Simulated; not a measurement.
Given:

End structure of OH on the 1x1 (100) surface of rock-salt MgO (cut with top plane Mg + O), one in a 2x2 cell, started at the site 'top Mg':

```xyz
34
Lattice="6.0155 0.0000 0.0000 0.0000 6.0155 0.0000 0.0000 0.0000 25.5000" Properties=species:S:1:pos:R:3 pbc="T T T"
Mg     1.5039     1.5039     9.5840
Mg     1.5039     4.5116     9.5840
Mg     4.5116     1.5039     9.5840
Mg     4.5116     4.5116     9.5840
O      0.0000     0.0000     9.5346
O      0.0000     3.0078     9.5346
O      3.0078     0.0000     9.5346
O      3.0078     3.0078     9.5346
Mg     0.0000     0.0000    11.6812
Mg     0.0000     3.0078    11.6812
Mg     3.0078     0.0000    11.6812
Mg     3.0078     3.0078    11.6812
O      1.5039     1.5039    11.6908
O      1.5039     4.5116    11.6908
O      4.5116     1.5039    11.6908
O      4.5116     4.5116    11.6908
Mg     1.5041     1.4884    13.7962
Mg     1.5041     4.5271    13.7962
Mg     4.5118     1.4772    13.8405
Mg     4.5118     4.5383    13.8405
O      0.0019     0.0000    13.8234
O     -0.0098     3.0078    13.8034
O      3.0062     0.0000    13.8234
O      3.0179     3.0078    13.8035
Mg     0.0218     0.0000    16.0718
Mg    -0.0333     3.0078    15.9002
Mg     2.9871     0.0000    16.0718
Mg     3.0413     3.0078    15.9002
O      1.5039     1.5959    15.8689
O      1.5039     4.4196    15.8689
O      4.5119     1.5046    16.0003
O      4.5119     4.5109    16.0003
O      1.5067     0.0000    17.6886
H      1.5091     0.0000    18.6634
```

Model: 34-atom slab, 6.4 Å thick at the start under the adsorbate (thin: gaps and levels are the slab's own), 3x3x1 mesh, Fermi-Dirac 0.01 eV, dipole correction, single point; on the structure that PBE left under its start's symmetry; spin-polarised, ending with about 1.0 μB a cell; orders that need a larger cell were not tried, no spin-orbit, no U, no dispersion correction. The program's check for a lower electronic state was not made.

A negative adsorption energy means that the adsorbate is more stable on the surface than in its reference.

Problem. Estimate the change of the step from the bottom to the top vacuum level, against the clean slab that r2SCAN, at the PBE geometry and the start's symmetry returns for this input.

Solution. -0.44 eV

Problem. Estimate the adsorption energy against H2O(g) − ½ H2(g) at the same level that r2SCAN, at the PBE geometry and the start's symmetry returns for this input.

Solution. 48.4 kcal/mol
